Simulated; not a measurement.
Defect migration in bcc Li: Li vacancy, neutral cell. The step: one Li atom jumps into the vacancy from a nearby Li site; the atom moves 2.60 Å along (-0.44, -0.44, -0.44) of the unit cell; the moving atom starts with neighbours 3 Li at 3.00, 3 Li at 3.01, Li at 3.08, 3 Li at 3.23, 2 Li at 3.54, Li at 3.55 Å and ends with 3 Li at 2.99, 3 Li at 3.01, Li at 3.09, 2 Li at 3.22, Li at 3.23, Li at 3.54, Li at 3.55, Li at 3.56 Å. A PBE band (plane-wave PAW, a 3×3×3 k-point mesh shifted by half a step, 54 host sites, 18 SCF runs with any check of the saddle's order, static, no finite-size correction) gives a forward barrier of 0.060 eV. The saddle point's order was not checked, and it lies on a symmetry element of the cell, where a band can be held. Forms of the defect that were not tried may lie lower.

Single points at the band's start and saddle point can refine it. Rough cost of one point, in units of the band's mean SCF on the same machine:

```tsv
Level	Cost of one point
PBE, a 5×5×5 k-point mesh shifted by half a step	about 5
r2SCAN at 500 eV, a 3×3×3 k-point mesh shifted by half a step	about 2
```

Q: Which of these move the barrier by more than 0.1 eV, and how far does each move it?

A: Not one does. PBE, a 5×5×5 k-point mesh shifted by half a step: 0.00 eV; r2SCAN at 500 eV, a 3×3×3 k-point mesh shifted by half a step: -0.01 eV. Each functional is compared with PBE at the same k-points.

The program is an electronic-structure code.
